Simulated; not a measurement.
Method: PBE (plane waves to 420 eV, PAW).

Plane-averaged electrostatic potential energy along the normal, in eV from the highest filled level, for a constructed model of the (111) surface of silicon, c(2x8) T4 adatoms (bottom of the slab: one H an atom):

```
z (Å)  V (eV)
-----  ------
3.76     4.73
4.04     4.73
4.33     4.73
4.62     4.73
4.91     4.73
5.20     4.73
5.49     4.72
5.78     4.72
6.07     4.72
6.36     4.71
6.64     4.68
6.93     4.62
7.22     4.47
7.51     4.10
7.80     2.94
8.09     2.20
8.38     2.57
8.67     1.15
8.96    -2.46
9.24    -6.60
9.53    -9.39
9.82   -11.02
10.11  -10.53
10.40   -8.38
10.69   -5.00
10.98   -0.86
11.27    1.63
11.56    2.06
11.84    0.63
12.13   -3.07
12.42   -7.33
12.71  -10.12
13.00  -11.04
13.29   -9.91
13.58   -7.52
13.87   -4.37
14.16   -0.86
14.44    1.45
14.73    1.61
15.02    0.14
15.31   -2.60
15.60   -6.11
15.89   -9.15
16.18  -10.73
16.47  -10.08
16.76   -7.63
17.04   -4.73
17.33   -2.30
17.62   -0.65
17.91    0.87
18.20    2.24
18.49    3.50
18.78    4.25
19.07    4.60
19.36    4.76
19.64    4.84
19.93    4.87
20.22    4.89
20.51    4.89
20.80    4.90
21.09    4.90
21.38    4.90
21.67    4.90
21.96    4.90
22.24    4.90
```

Set-up: 58 atoms, 9.9 Å thick at the start with caps and adatoms (thin: gaps and levels are the slab's own); mesh 5x3x1; 0.025 eV smearing; dipole correction on; 16 atoms held, the rest relaxed; held to the part of the start's symmetry that mesh and held atoms allow; no spin, no spin-orbit, no U. In PBE it is, or lies within 0.01 eV a 1x1 cell of, the lowest of the 3 structures of its composition computed so far; subsurface sites and larger cells were not tried.

The vacuum level lies 4.90 eV above the highest filled level over the top face and 4.72 eV above it under the bottom face.
